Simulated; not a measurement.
# ferroelectric LiNbO3: the defect H on the O site (H_O)

Computed with PBE, PAW (plane waves to 420 eV). A 2×2×1 supercell of 120 sites was used; the energies come from a 2×2×2 Γ-centred sampling of its zone. Site at the start: the O site. Finite-size correction: monopole term and site-potential alignment. Dielectric constants: PBE linear response of the host. Host gap at this level: 3.53 eV. A cell of this size leaves errors of a few tenths of an eV. The semilocal functional narrows the gap, so deep levels can fall outside it. Spin–orbit coupling is left out. Each state is the lowest found from its start.

Formation energies E_f are given with the Fermi level at the valence-band maximum. Chemical conditions: O-rich (Δμ(O) = 0.00 eV, Δμ(H) = -1.25 eV, bounded by Li2O2 (P6_3/mmc), H2O molecule; only phases computed here count, gases as isolated molecules at 0 K). Reference phases: H: H2 molecule in a box, O: O2 molecule in a box.

| charge | moment (μB) | point group | largest move off a lattice site (Å) | image correction with alignment (eV) | E_f, O-rich (eV) |
|---|---|---|---|---|---|
| +1 | not spin-polarised | C1 | 0.26 | -0.03 | 2.64 |
| 0 | 1.0 | C1 | 0.21 | 0.00 | 5.94 |
| −1* | not spin-polarised | C1 | 0.23 | – | – |

* At this level the carrier isn't localised at the defect: at charge −1 electrons occupy the conduction band. Such a state is shallow or no state of the defect, and this cell gives it no level.

Point groups are those of the whole cell at tolerances of 0.03 and 0.1 Å ("near" where only the looser one holds); none is given for unsettled states.

Transition levels above the valence-band maximum: ε(+1/0) = 3.30 eV. On the lower envelope of the bound states, inside the gap: (+1/0) at 3.30 eV.

Flagged in the runs: a host whose relaxation on this sampling wasn't shown to rest, a strain field that reaches the edge of the cell.

All states together cost very roughly 6 core-hours.
